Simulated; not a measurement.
# Mg2Ge: response to strain

The parent structure is Mg$_{2}$Ge in the anti-fluorite structure (space group Fm-3m, No. 225).

```yaml
crystal:
  lattice:
    - [0.00000, 3.21062, 3.21062]
    - [3.21062, 0.00000, 3.21062]
    - [3.21062, 3.21062, 0.00000]
  atoms:
    - { symbol: Ge, position: [0.00000, 0.00000, 0.00000] }
    - { symbol: Mg, position: [0.25000, 0.25000, 0.25000] }
    - { symbol: Mg, position: [0.75000, 0.75000, 0.75000] }
```

Cartesian axes are those of the cell as printed.

Strains are applied to the cell and any free atomic positions relax.

Method: PBE (PAW; 420 eV plane waves; scalar-relativistic without spin-orbit coupling).

**Question.** Only one of these has no band gap. Which?
(A) uniaxial strain ε_xx = +2.00 %
(B) isotropic strain +0.44 %
(C) uniaxial strain ε_zz = −3.70 %

**Answer.** C, uniaxial strain ε_zz = −3.70 %. Computed: isotropic strain +0.44 %: 0.18 eV; uniaxial strain ε_xx = +2.00 %: 0.13 eV; uniaxial strain ε_zz = −3.70 %: zero

The mesh was chosen for an insulator and is coarse for the gapless case. Whether these cells are dynamically stable was not tested. All final runs are without spin polarisation. A zero or small gap of Mg2Ge can be the functional's error rather than a property of the material.
